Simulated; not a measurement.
## Gd_Zr (metastable polar orthorhombic ZrO2 host)

Method: PBE, PAW (plane waves to 420 eV). A supercell of 96 sites (2×2×2 repeats of a cell of 12 atoms) was used; the energies come from a 2×2×2 shifted sampling of its zone. Site at the start: the Zr site. Charged cells carry a point-charge image correction with potential alignment at far atoms. Dielectric constants: PBE linear response of the host. Finite-size and sampling errors can reach tenths of an eV here.  Spin–orbit coupling is left out, and no Hubbard U is applied to the open shells. Each state is the lowest found from its start.

Charges with a result: +1, 0, −1, −2. Others weren't obtained, and one of them could lie lower, also by skipping a charge.

```csv
charge,moment (μB),point group,largest move off a lattice site (Å),image correction with alignment (eV)
+1†,5.0,–,0.19,0.08
0†,6.0,–,0.19,0.00
−1,7.0,C1,0.19,-0.01
−2†,fractional,–,0.19,0.02
```

† Not settled in this cell, so no level is given: charge +1: carriers not clearly localised, level within 0.1 eV of a band edge or past it; charge 0: carriers not clearly localised, level within 0.1 eV of a band edge or past it; charge −2: fractional moment, carriers not clearly localised, level within 0.1 eV of a band edge or past it.

Point groups are those of the whole cell at tolerances of 0.03 and 0.1 Å ("near" where only the looser one holds); none is given for unsettled states.

Flagged in the runs: a host whose relaxation on this sampling wasn't shown to rest, a strain field that reaches the edge of the cell.

All states together cost roughly 5 core-hours.
